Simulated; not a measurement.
CrO₂ (P4₂/mnm, No. 136; start mp-21395) was calculated with PBEsol (plane waves, PAW).

Numerical settings: plane-wave cutoff 520 eV, 12×12×20 k mesh (along the axes of the cell as run), Fermi–Dirac smearing 0.05 eV, spin-polarised start, scalar-relativistic PAW data made under PBE.

Cell (relaxed with PBEsol):

```cif
data_Cr2O4
_chemical_formula_sum 'Cr2 O4'
_space_group_name_H-M_alt 'P42/mnm'
_space_group_IT_number 136
_space_group_name_Hall '-P 4n 2n'
_cell_length_a 4.39207
_cell_length_b 4.39207
_cell_length_c 2.88755
_cell_angle_alpha 90.000
_cell_angle_beta 90.000
_cell_angle_gamma 90.000
loop_
_atom_site_label
_atom_site_type_symbol
_atom_site_symmetry_multiplicity
_atom_site_Wyckoff_symbol
_atom_site_fract_x
_atom_site_fract_y
_atom_site_fract_z
_atom_site_occupancy
Cr1 Cr 2 a 0.00000 0.00000 0.00000 1
O1 O 4 f 0.30329 0.30329 0.00000 1
```

Give the computed magnetic moment (largest site, within a sphere).


- magnetic moment (largest site, within a sphere) = 1.70 μB

Note: the run is ferromagnetic, with equal, parallel moments on both Cr sites; other magnetic orders were not compared. Rutile CrO₂ is a known half-metallic ferromagnet, so the missing gap is expected.

Moments are spin moments.

The computed numbers hold no vibrational or temperature effects.

The result took very roughly 5 core-minutes.

A start named mp-… is a Materials Project structure, which can be a computed phase never made.
